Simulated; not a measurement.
# Response to strain in YN

Consider YN in the rock salt structure (space group Fm-3m, No. 225).

```
CELL_PARAMETERS angstrom
      0.00000     2.44784     2.44784
      2.44784     0.00000     2.44784
      2.44784     2.44784     0.00000
ATOMIC_POSITIONS crystal
  Y  0.00000 0.00000 0.00000
  N  0.50000 0.50000 0.50000
```

Cartesian axes are those of the cell as printed.

Strains are applied to the cell and any free atomic positions relax.

Method: plane-wave PAW DFT at the r2SCAN level (unnamed code 500 eV), no SOC.

Notes on the quantities. pressure: mean of the normal stresses, compression positive; energy relative to the base: free energy F.

```json
[
 {"case": "base", "volume per atom": "14.67 Å³", "pressure": "0.00 GPa", "energy relative to the base": "0 meV/atom"},
 {"case": "uniaxial strain ε_zz = +0.50 %", "volume per atom": "14.74 Å³", "pressure": "-0.83 GPa", "energy relative to the base": "+0.4 meV/atom"},
 {"case": "uniaxial strain ε_zz = +1.00 %", "volume per atom": "14.81 Å³", "pressure": "-1.62 GPa", "energy relative to the base": "+1.5 meV/atom"},
 {"case": "uniaxial strain ε_zz = +1.50 %", "volume per atom": "14.89 Å³", "pressure": "-2.37 GPa", "energy relative to the base": "+3.2 meV/atom"},
 {"case": "uniaxial strain ε_zz = +2.00 %", "volume per atom": "14.96 Å³", "pressure": "-3.09 GPa", "energy relative to the base": "+5.7 meV/atom"},
 {"case": "uniaxial strain ε_zz = +2.50 %", "volume per atom": "15.03 Å³", "pressure": "-3.77 GPa", "energy relative to the base": "+8.7 meV/atom"},
 {"case": "uniaxial strain ε_zz = +3.00 %", "volume per atom": "15.11 Å³", "pressure": "-4.42 GPa", "energy relative to the base": "+12 meV/atom"}
]
```

No phonon test of stability was made.
